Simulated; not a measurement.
Data:

End structure of the (111)B surface of zinc-blende AlAs, As-terminated, CH3 on every top atom (bottom of the slab: 3 H on 4 bottom sites):

```
CELL_PARAMETERS angstrom
      8.10148     0.00000     0.00000
     -4.05074     7.01609     0.00000
      0.00000     0.00000    31.00000
ATOMIC_POSITIONS crystal
  Al 0.32889 0.17111 0.31195
  Al 0.84221 0.17111 0.31195
  Al 0.32889 0.65779 0.31195
  Al 0.83333 0.66667 0.33581
  As 0.16667 0.33333 0.34251
  As 0.66136 0.32272 0.34142
  As 0.17728 0.83864 0.34142
  As 0.66136 0.83864 0.34142
  Al 0.16667 0.33333 0.42138
  Al 0.66667 0.33333 0.42138
  Al 0.16667 0.83333 0.42138
  Al 0.66667 0.83333 0.42138
  As 0.00000 0.00000 0.44806
  As 0.50000 0.00000 0.44806
  As 0.00000 0.50000 0.44806
  As 0.50000 0.50000 0.44806
  Al 0.99979 0.99958 0.52749
  Al 0.50000 0.00000 0.52741
  Al 0.99979 0.50021 0.52749
  Al 0.50043 0.50021 0.52749
  As 0.33336 0.16663 0.55401
  As 0.83326 0.16664 0.55401
  As 0.33337 0.66674 0.55401
  As 0.83333 0.66667 0.55391
  Al 0.33281 0.16714 0.63288
  Al 0.83433 0.16719 0.63288
  Al 0.33286 0.66567 0.63288
  Al 0.83333 0.66667 0.63259
  As 0.16667 0.33333 0.65883
  As 0.66669 0.33349 0.65834
  As 0.16651 0.83320 0.65834
  As 0.66680 0.83331 0.65834
  H  0.33158 0.16842 0.26067
  H  0.83684 0.16842 0.26067
  H  0.33158 0.66317 0.26067
  C  0.16667 0.33334 0.72335
  H  0.30507 0.35933 0.73510
  H  0.14067 0.44574 0.73510
  H  0.05426 0.19494 0.73510
  C  0.66729 0.33438 0.72288
  H  0.80573 0.36038 0.73460
  H  0.64139 0.44685 0.73464
  H  0.55494 0.19611 0.73471
  C  0.16562 0.83291 0.72288
  H  0.30389 0.85882 0.73471
  H  0.13962 0.94535 0.73460
  H  0.05315 0.69454 0.73464
  C  0.66709 0.83271 0.72288
  H  0.80546 0.85861 0.73464
  H  0.64118 0.94506 0.73471
  H  0.55465 0.69427 0.73460
```

Set-up: 51 atoms, 14.6 Å thick at the start with caps and adatoms; mesh 3x3x1; 0.025 eV smearing; dipole correction on; 8 atoms held, the rest relaxed; start symmetry kept, larger cells not searched; spin-polarised, no spin-orbit, no U. The slab shows no gap on its mesh. The starting moment vanished. It is one candidate, not shown to be the stable structure of the face.

What work function of the top face does PBE give?

1.78 eV
